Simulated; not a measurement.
Energy of hypothetical fluorite-type WSi2 (space group No. 225) less that of C11b WSi2, by level of theory

No measured value is used here.

```csv
level (code),value (meV/atom)
PBE,862
PBEsol,925
PBE-D3(BJ),975
```

Density-functional levels without +SOC have no spin–orbit coupling. Each level is taken at its own relaxed cell. The program's density-functional and Hartree–Fock values are scalar-relativistic unless marked +SOC, with PAW data made under PBE.

The program is a first-principles code.
